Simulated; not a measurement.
## SrGaHO₂ (model structure, started from the SrVO2H type, P4/mmm, No. 123, 5 atoms in the cell): band gap by level of theory

No measured value is used here.

```json
[
 {"level (code)": "LDA", "value (eV)": "0.78"},
 {"level (code)": "PBE+SOC", "value (eV)": "0.93 (indirect)"},
 {"level (code)": "PBEsol+SOC", "value (eV)": "[?]"},
 {"level (code)": "r²SCAN+SOC", "value (eV)": "[?]"},
 {"level (code)": "dielectric-dependent PBEsol hybrid", "value (eV)": "2.48"},
 {"level (code)": "HSE06+SOC", "value (eV)": "2.50 (direct)"},
 {"level (code)": "PBE0", "value (eV)": "3.18"}
]
```

**Question.** What belongs in the gaps?

**Answer.** 
- PBEsol+SOC, value (eV): 0.86 (indirect)
- r²SCAN+SOC, value (eV): 1.53 (indirect)

Computed values are for a static lattice. Spin–orbit coupling is included only where a level's name says +SOC; with heavier elements it mostly lowers gaps and can invert bands.  The dielectric-dependent PBEsol hybrid took an exact-exchange fraction of 0.186 (1/ε∞ as computed). Values are at the PBEsol cell. Cutoffs differ between the levels, and the k mesh is 6×6×6 for the hybrids and 8×8×10 for the others, so the switch from an indirect to a direct gap under HSE06 may come from the coarser mesh. The program's density-functional and Hartree–Fock values are scalar-relativistic unless marked +SOC, with PAW data made under PBE.

A model structure was made by putting elements into a prototype or built by hand; it is no filed structure, need not be a known phase, and can be a saddle point held by its symmetry.
